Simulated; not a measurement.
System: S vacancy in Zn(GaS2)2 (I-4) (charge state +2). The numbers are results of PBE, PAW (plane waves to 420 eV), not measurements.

56-site cell at the relaxed PBE lattice, the Γ point alone, smearing 0.01 eV, spin-restricted, no finite-size correction. Energies are static. The charge state is imposed; whether it is stable for some Fermi level was not computed. Forms of the defect that were not tried may lie lower.

Barriers: single points on a 2×2×2 k-point mesh shifted by half a step at the bands' geometries (they differ from the bands' own by up to 0.19 eV, and are uncertain by about as much).

The step: one S atom jumps into the vacancy from a nearby S site; the atom moves 3.94 Å along (-0.52, -0.01, -0.27) of the unit cell; the moving atom starts with neighbours Ga at 2.31, Ga at 2.32; Zn at 2.26 Å and ends with 2 Ga at 2.33; Zn at 2.30 Å.

Question: Predict the migration barrier of this step from PBE, PAW.

Answer: 1.47 eV, the same both ways. At the saddle the moving atom has neighbours Ga at 2.28; Zn at 2.20 Å. The program found a first-order saddle point.
